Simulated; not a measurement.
A run: MoSe2 with a change (two layers a cell, second turned by 180° and shifted by a/√3 the other way, start P6_3/mmc); r2SCAN+rVV10 (PAW, without spin-orbit coupling), earlier PAW set.

Input:

Input:
```yaml
crystal:
  lattice:
    - [3.3088594211, 0, 0]
    - [-1.6544297105, 2.8655563162, 0]
    - [0, 0, 13.2225869505]
  atoms:
    - { symbol: Se, position: [0.6666666667, 0.3333333333, 0.1248356958] }
    - { symbol: Mo, position: [0, 0, 0.25] }
    - { symbol: Se, position: [0.6666666667, 0.3333333333, 0.3751643042] }
    - { symbol: Se, position: [0.3333333333, 0.6666666667, 0.6248356958] }
    - { symbol: Mo, position: [0, 0, 0.75] }
    - { symbol: Se, position: [0.3333333333, 0.6666666667, 0.8751643042] }
basis: { ecutwfc: 500, ecutrho_ratio: 4, xc_grid: 4, fft_grid_basis: typed }
kpoints: { mp_grid: { grid: [11, 11, 3] } }
hamiltonian:
  xc: r2scan
  dispersion: rvv10
  pseudopotentials: { paw: { folder: ./paw }, kind: paw }
scf: { occupations: { method: fermi_dirac, width: 0.05 }, convergence: { dr2_threshold: 0.0000000006 } }
output: { forces: true, stress: true }
checkpoint: { write: state.ck, write_every: 1000 }
```

Output (explanatory and most iteration lines left out):

```
Pseudopotential: Se, paw, valence charge 16
Pseudopotential: Mo, paw, valence charge 14
Crystal: 6 atoms, lattice volume = 125.373 Å³
Basis set: ecut = 500 eV, 3133 PW (Γ), exchange–correlation on 100×100×400 points (64 copies of the dense FFT grid, shifted against one another)
Bands: 52, of which v1, the nominal top of the filled ones, is band 46 counted from 1 (45 counted from 0)
Symmetry: 24 space group operations
Space group: P63/mmc (ITA 194), of the structure as read, at distance tolerance 5.0e-5 Å
k-points: 32 of 363
Functional: x = r2scan, c = r2scan + rvv10(b = 11.95, C = 0.0093); τ floored in thin density (d = 2e-4 eV/Å³)
SCF iter   1: F=—  HF=-31844.984151 eV  |F-HF|=—  |Δ(HF+E_count)|=         —  Δρ=4.31e-2  dr2=3.94e0  dr2_τ=7.08e-2  ethr=3.10e-3  ⟨swp⟩=6.2  Hψ=5938  notcnv=0
SCF iter   2: F=—  HF=-31844.410810 eV  |F-HF|=—  |Δ(HF+E_count)|=   5.73e-1  Δρ=2.47e-2  dr2=1.55e0  dr2_τ=2.90e-2  ethr=3.10e-3  ⟨swp⟩=2.0  Hψ=2527  notcnv=0  defer=10
SCF 1 converged in 11 iterations: F = -31844.171710 eV  dr2 = 1.99e-10
SCF converged after 11 iterations
Free energy (F): -31844.171710 eV
Internal energy: -31844.171709 eV  (E = F + TS)
E sigma→0 (E₀):  -31844.171709 eV
Entropy (-TS):   -0.000001 eV (-0.000 meV/atom)
Fermi energy:    11.808537 eV
--- Forces (eV/Å), atoms counted from 1 ---
  atom   1  Se    -0.00000000     0.00000000     0.00021334
  atom   2  Mo    -0.00000000    -0.00000000     0.00000000
  atom   3  Se     0.00000000     0.00000000    -0.00021334
  atom   4  Se    -0.00000000    -0.00000000     0.00021334
  atom   5  Mo     0.00000000     0.00000000     0.00000000
  atom   6  Se     0.00000000    -0.00000000    -0.00021334
--- Stress (GPa, compression-positive) ---
       -0.009786       0.000000       0.000000
        0.000000      -0.009786       0.000000
        0.000000       0.000000      -0.003023
  P = ⅓ Tr σ = -0.0075 GPa (-0.075 kbar)
```

Whether these cells are dynamically stable was not tested. The cell was made from MoSe₂ in the 2H-MoS2 type structure (space group P6_3/mmc, No. 194; layered, stacked along the Cartesian z axis) by this change: the layers are restacked (two layers a cell, second turned by 180° and shifted by a/√3 the other way, start P6_3/mmc; a/√3 is a third of the long diagonal of a hexagonal layer's cell, and shifts in brackets are in units of the in-plane vectors) and relaxed.
